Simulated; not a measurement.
Starting structure for a constructed model of the (0001) surface of hcp Ru, (√3x√3)R30° layer of I, one a cell, on the site that continues the host's stacking (bottom of the slab: a bare face, its two planes held).

```xyz
19
Lattice="4.0821 2.3568 0.0000 -4.0821 2.3568 0.0000 0.0000 0.0000 29.5000" Properties=species:S:1:pos:R:3 pbc="T T T"
Ru     1.3607     0.7856     8.1235
Ru     0.0000     3.1424     8.1235
Ru    -1.3607     0.7856     8.1235
Ru     0.0000     1.5712    10.2700
Ru     2.7214     1.5712    10.2700
Ru    -2.7214     1.5712    10.2700
Ru     1.3607     0.7856    12.4166
Ru     0.0000     3.1424    12.4166
Ru    -1.3607     0.7856    12.4166
Ru     0.0000     1.5712    14.5631
Ru     2.7214     1.5712    14.5631
Ru    -2.7214     1.5712    14.5631
Ru     1.3607     0.7856    16.7096
Ru     0.0000     3.1424    16.7096
Ru    -1.3607     0.7856    16.7096
Ru     0.0000     1.5712    18.8561
Ru     2.7214     1.5712    18.8561
Ru    -2.7214     1.5712    18.8561
I      1.3607     0.7856    21.3765
```

Computed with PBE (plane waves to 420 eV, PAW).

Model: 19-atom slab, 13.3 Å thick at the start with caps and adatoms (thin: gaps and levels are the slab's own), 9x9x1 mesh, Fermi-Dirac 0.1 eV, dipole correction, 6 atoms held, the rest relaxed; symmetry of the start imposed; no spin, no spin-orbit, no U. Held atoms (counted from 1): 1, 2, 3, 4, 5, 6.

Problem. Which atoms move most when this structure relaxes, how far, and what energy is gained?

Solution. the energy falls by 0.36 eV. It is one candidate, not shown to be the stable structure of the face. Moves over a fifth of the largest (Å, atoms counted from 1):

```
atom     Δx     Δy     Δz
----  -----  -----  -----
I19    0.00   0.00  -0.33
Ru16   0.01  -0.01  -0.08
Ru17  -0.01  -0.01  -0.08
Ru18   0.00   0.01  -0.08
```

Path of the relaxation:

```
step  E − E_final (eV)  largest force component (eV/Å)
----  ----------------  ------------------------------
1                0.362                           1.358
2                0.050                           0.636
3                0.004                           0.174
4                0.000                           0.037
5                0.000                           0.004
```
